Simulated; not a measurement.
**A computed series for CuCl: carrier doping**

Start from CuCl in the zinc blende structure (space group F-43m, No. 216).

Space group F-43m (No. 216); a = b = c = 5.424 Å, α = β = γ = 90.00°

```json
[
 {"atom": "Cu", "site": "4a", "symmetry": "-43m", "x": "0.0000", "y": "0.0000", "z": "0.0000"},
 {"atom": "Cl", "site": "4c", "symmetry": "-43m", "x": "0.2500", "y": "0.2500", "z": "0.2500"}
]
```
(The calculation used a cell of 2 atoms; values per cell refer to that cell.)

Carriers are added at fixed cell with a uniform background; the Fermi–Dirac width is that of 300 K.

Calculations: PBE (plane waves to 420 eV, PAW, scalar-relativistic without spin-orbit coupling).

Candidates:
(a) electrons 7.0×10^21 cm⁻³
(b) holes 2.0×10^21 cm⁻³
(c) holes 5.0×10^20 cm⁻³
(d) holes 7.0×10^21 cm⁻³
(e) electrons 5.0×10^20 cm⁻³

Before the change:

Gap between the host's bands: 0.53 eV

Order them by gap between the host's bands, lowest first.

(a) electrons 7.0×10^21 cm⁻³ (0.36 eV), (e) electrons 5.0×10^20 cm⁻³ (0.51 eV), (c) holes 5.0×10^20 cm⁻³ (0.57 eV), (b) holes 2.0×10^21 cm⁻³ (0.71 eV), (d) holes 7.0×10^21 cm⁻³ (1.15 eV)

Carriers are added with a uniform compensating background; total energy and stress of such cells depend on the potential's zero and are not compared; many-body gap narrowing is missing at this level. Stability against distortions was not tested. No Hubbard U is applied. The final runs are not spin-polarised.

The program is a quantum-chemistry and plane-wave code.
